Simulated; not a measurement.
# CuI under a change: I on a Cu site (antisite)

Base system: a 16-atom supercell of CuI in the zinc blende structure (space group F-43m, No. 216; a = 6.079 Å) at its relaxed geometry.

Perturbation: a neutral I on a Cu site (antisite), atoms relaxed at fixed cell, starting from a slightly rattled geometry.

All numbers come from PBE (PAW, no spin-orbit coupling). k-mesh 4×4×4 (Γ-centred); smearing 0.01 eV (Fermi–Dirac).

| quantity | base | changed | shift |
|---|---|---|---|
| pressure | 0.0 GPa | 3.5 GPa | +3.5 GPa |
| distance from the atom on the substituted site to the nearest I | 2.63 Å | 2.76 Å | – |

Final structure:

```
CELL_PARAMETERS angstrom
      0.00000     6.07934     6.07934
      6.07934     0.00000     6.07934
      6.07934     6.07934     0.00000
ATOMIC_POSITIONS crystal
  I  0.35784 0.39086 0.38859
  I  0.35937 0.39430 0.88651
  I  0.35765 0.88669 0.39741
  I  0.45505 0.86460 0.86418
  I  0.86196 0.39027 0.38866
  I  0.87387 0.36518 0.88585
  I  0.87225 0.88820 0.36621
  I  0.81585 0.86327 0.86421
  I  0.11504 0.88155 0.88733
  Cu 0.98306 0.02227 0.48384
  Cu 0.98449 0.48194 0.02083
  Cu 0.97714 0.52319 0.52114
  Cu 0.46148 0.03695 0.04014
  Cu 0.50975 0.02288 0.48373
  Cu 0.51150 0.48316 0.02072
  Cu 0.48970 0.50983 0.50996
```

In so small a cell the defect repeats every few ångströms: this is an ordered compound, not a dilute defect. Seeded moments were not kept for I on a Cu site (antisite). Spin-polarised in the final run: I on a Cu site (antisite); the other runs are not. The defect cell is spin-polarised and ends with 0.0 μB.
